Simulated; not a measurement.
# Carrier properties of BP under load (space group Imm2)

Here is the system:

```
CELL_PARAMETERS angstrom
     -0.00594     2.25436     2.26275
      2.25436    -0.00594     2.26275
      2.24843     2.24843     0.00000
ATOMIC_POSITIONS crystal
  B  0.99976 0.99976 0.00024
  P  0.25024 0.25024 0.24976
```

These are PBEsol with spin-orbit coupling, rigid bands (plane waves, PAW) values and carry that method's errors. Condition of this run: uniaxial stress along [110] of 2 GPa (compression positive) (the target of the relaxation). How the cell was made: cell and atoms relaxed with PBEsol, then loaded as said.

The band gap is 1.05 eV and the electron conductivity mass (300 K, dilute) is 0.38 (x), 0.38 (y), 0.26 (z) mₑ. The hole conductivity mass (300 K, dilute) is 0.41 (x), 0.41 (y), 0.38 (z) mₑ. These masses come from the diagonal of the conductivity tensor along the cubic axes and hide a strong anisotropy of the holes in the xy plane: they are much lighter along the stress axis [110] than along [1-10]. The effective density of states N_c (300 K) comes out as 3.0e19 cm⁻³. The effective density of states N_v (300 K) comes out as 1.3e19 cm⁻³, the density-of-states mass, electrons comes out as 1.14 mₑ and the density-of-states mass, holes comes out as 0.63 mₑ. The Seebeck coefficient, n-type 1e19 cm⁻³, 300 K is -324 μV/K. The best n-type power factor at 300 K for τ = 10 fs (best axis; densities from 1e16 to 1e21 cm⁻³ tried, whether or not they can be reached) is 19.6 μW/(cm·K²) at 1e20 cm⁻³ and the Seebeck coefficient, p-type 1e19 cm⁻³, 300 K comes out as 306 μV/K. The best p-type power factor at 300 K for τ = 10 fs (best of x, y and z; densities from 1e16 to 1e21 cm⁻³ tried, whether or not they can be reached) is 14.7 μW/(cm·K²) at 1e20 cm⁻³.

Rigid bands; masses and Seebeck coefficients take one relaxation time τ for all states and one kind of carrier; polarons and phonon drag are left out.
